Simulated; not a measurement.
## Ba: thickness series

Base system: Ba in the bcc (W type) structure (space group Im-3m, No. 229; a = 5.020 Å). Axes: x, y, z lie along the cube axes.

Free-standing slabs (1 atom(s) a layer) normal to [110] with 15 Å of vacuum; in-plane cell held at bulk.

Calculations: PBE, PAW, 420 eV (without spin-orbit coupling), earlier PAW set.

Notes on the quantities. excess energy per area of both faces: slab less bulk energy over the cell's area: twice a surface energy; uncertain by up to 0.06 J/m²; layer's space group: with vacuum.

| variant | excess energy per area of both faces | layer's space group | thickness between the outermost nuclei | shortest interatomic distance |
|---|---|---|---|---|
| base | – | – | – | 4.347 Å |
| 1 layer | – | Cmmm (No. 65) | – | 4.347 Å |
| 2 layers | 0.60 J/m² | Cmme (No. 67) | 3.38 Å | 4.211 Å |
| 3 layers | 0.63 J/m² | Cmmm (No. 65) | 6.95 Å | 4.287 Å |
| 4 layers | 0.62 J/m² | Cmme (No. 67) | 10.49 Å | 4.277 Å |
| 5 layers | 0.62 J/m² | Cmmm (No. 65) | 14.04 Å | 4.279 Å |
| 6 layers | 0.62 J/m² | Cmme (No. 67) | 17.60 Å | 4.280 Å |
| 7 layers | 0.6 J/m² | Cmmm (No. 65) | 21.15 Å | 4.278 Å |

The excess energy carries the mismatch between the slab's and the bulk's meshes. No phonon test of stability was made.
